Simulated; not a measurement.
The parent structure is AlN in the wurtzite structure (space group P6_3mc, No. 186).

```xyz
4
Lattice="3.1138 0.0000 0.0000 -1.5569 2.6966 0.0000 0.0000 0.0000 4.9833" Properties=species:S:1:pos:R:3 pbc="T T T"
Al     0.0000     1.7978     4.9833
Al     1.5569     0.8989     2.4917
N      0.0000     1.7978     1.9037
N      1.5569     0.8989     4.3953
```

Cartesian axes are those of the cell as printed.

Level of theory: PBEsol (PAW, no spin-orbit coupling).

Now apply this change: the cell is stretched by 3.00 % along z with no lateral relaxation, atoms relaxed at fixed cell.

Problem. Predict the stress tensor and what it implies for the stiffness.

Solution. Stress of the strained cell less that of the base (GPa, compression positive):
```
  -2.72    0.00    0.00
   0.00   -2.72    0.00
   0.00    0.00  -10.53
```

Then −Δσ_ii/ε with ε = 0.0300 gives secant stiffness values (nonlinear terms included at this strain): C33 ≈ 351 GPa, C13 ≈ 91 GPa and C23 ≈ 91 GPa.

As a check, the harmonic strain energy −½ V₀ Δσ:ε is 10 meV/atom; the computed energy rise is 10 meV/atom.

No phonon test of stability was made.
